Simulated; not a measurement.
Base system: IrO₂ in the rutile structure (space group P4_2/mnm, No. 136; a = 4.529 Å, c = 3.180 Å).

Levels (PAW): PBE (420 eV, spin-orbit coupling left out); r2SCAN (500 eV, no SOC).

The geometry is relaxed with PBE.

| Item | Result |
|---|---|
| PBE pressure | 0.0 GPa |

Predict the pressure from r2SCAN.

The pressure goes from zero to -6.8 GPa.

Single points use the geometry relaxed with PBE. Their cutoffs differ, which shifts pressures a little. Whether these cells are dynamically stable was not tested. No Hubbard U is applied, and correlation can decide whether such a compound is a metal. All final runs are without spin polarisation.
